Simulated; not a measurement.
For ideal AlB2-type YSi2 with every silicon site filled (the real hexagonal silicide has silicon vacancies), PBE-D3(BJ) (plane waves, PAW) gives:

```
Item                       Value
------------------  ------------
lattice constant a       4.053 Å
c axis length            3.890 Å
cohesive energy     5.38 eV/atom
```

**Question.** What does r²SCAN+rVV10 (PAW) give for the same quantities?

**Answer.** 
- lattice constant a: 4.061 Å (increases by 0.2 %)
- lattice parameter c: 3.981 Å (grows by 2.3 %)
- cohesive energy: 5.24 eV/atom (shrinks by 0.14 eV/atom)

Changes are worked out from the printed values.

Unless a cell is named, each level is at its own relaxed cell (PBE-D3(BJ) 18.44, r²SCAN+rVV10 18.95 Å³/atom).

The crystal itself was run without spin with PBE-D3(BJ), r²SCAN+rVV10; a magnetic state was not tried in these runs. The free Y atom behind the cohesive energy was run with one unpaired electron for PBE-D3(BJ) (the real atom's ground state is such a doublet), but with three for r²SCAN+rVV10, so the change in cohesive energy also reflects the atom's state.

Caveats: the relaxation could not lower the start's symmetry, so the cell can be a saddle point above a distorted one (PBE-D3(BJ), r²SCAN+rVV10). The program's density-functional and Hartree–Fock values are scalar-relativistic unless marked +SOC, with PAW data made under PBE.

The program is a quantum-chemistry and plane-wave code.
